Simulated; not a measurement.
Base system: Zr in the hcp (Mg type) structure (space group P6_3/mmc, No. 194; a = 3.2313 Å, c = 5.1730 Å). Axes: x lies along a and z along c of the hexagonal cell.

Computed with PBE, PAW, 420 eV (no SOC).

For the base:

```
Quantity                           Result
-----------------------------  ----------
Shortest interatomic distance  6.027 bohr
Band gap                             zero
```

The change: a free-standing slab of 3 layers (3 atoms, 1 a layer) is cut normal to the z axis, with 15 Å of vacuum and the in-plane cell held at bulk.

### Question
What happens to the excess energy per area of both faces?

### Answer
The excess energy per area of both faces (slab less bulk energy over the cell's area: twice a surface energy) amounts to 3.23 J/m² (uncertain by up to 0.05 J/m²).

### Question
Estimate the effect on the shortest interatomic distance.

### Answer
The shortest interatomic distance drops by 0.145 bohr (6.027 bohr → 5.882 bohr).

### Question
How does this affect the change of the spacing d12 from its bulk value of 2.587 Å?

### Answer
The change of the spacing d12 from its bulk value of 2.587 Å comes out as -3.7 %.

### Question
How does this affect the band gap?

### Answer
The band gap stays zero.

The excess energy carries the mismatch between the slab's and the bulk's meshes. Stability against distortions was not tested. The final runs are not spin-polarised.
